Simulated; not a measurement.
Base system: an 8-atom supercell of W in the bcc (W type) structure (space group Im-3m, No. 229; a = 3.1835 Å) at its relaxed geometry.

(Cell as relaxed with PBE.)

Levels (PAW): PBE (420 eV, no spin-orbit coupling); PBEsol (420 eV, no spin-orbit coupling).

Each level relaxes its own structure.

Modification: one W atom is replaced by I, atoms relaxed at fixed cell, starting from a slightly rattled geometry.

```csv
quantity,PBE,PBEsol
pressure,11.3 GPa,11.2 GPa
largest displacement of a host atom from its site in the perfect cell,0.07 Å,0.06 Å
```

The two differ in detail. Neither level is exact; PBEsol is the comparison here, not a measurement.

The cell is small, so the values are those of an ordered compound at a high defect concentration; dilute-limit values will differ. All final runs are without spin polarisation.
